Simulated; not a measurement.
Consider a 16-atom cell of (Cd,Hg)Te started in the zinc blende structure, site fractions Cd 0.125, Hg 0.875, short-range order -0.14 in the first shell of the mixed sites (0 is random, a negative value favours unlike neighbours), space group F-43m at the end, an ordered arrangement that its symmetry holds. The cell is 2×2×2 primitive zinc blende cells, with one Cd and seven Hg on the cation sites and eight Te on the others. Cell and positions are relaxed, with forces to 0.03 eV/Å, which leaves bond lengths uncertain by several thousandths of an Å.

The mixing enthalpy is taken against the end members in the zinc blende type, relaxed in the same cell and mesh.

The numbers are results of PBE (plane waves to 420 eV, PAW), not measurements. No spin–orbit coupling; with elements this heavy it can move edges by tenths of an eV. Its k-point mesh 4×4×4, Fermi–Dirac width 0.01 eV.

```
end member  weight  volume per atom (Å³)  PBE gap (eV)
----------  ------  --------------------  ------------
CdTe         0.125                 36.26          0.58
HgTe         0.875                 36.93          0.00
```

Problem. Predict the alloy's volume, bond lengths, mixing enthalpy and gap.

Solution. 
* **volume per atom**: 36.84 Å³
* **Hg–Te bonds**: 2.882 Å on average, from 2.881 to 2.883 (28)
* **Cd–Te bonds**: 2.878 Å on average, from 2.878 to 2.878 (4); the difference from the Hg–Te bonds is inside the noise of the relaxation
* **mixing enthalpy per site of the mixed sublattice**: 3 meV
* **departure of the mean lattice parameter from Vegard's line**: under 0.15 %, inside the noise of the relaxations
* **PBE gap over the mesh and listed points off it**: closed or nearly so
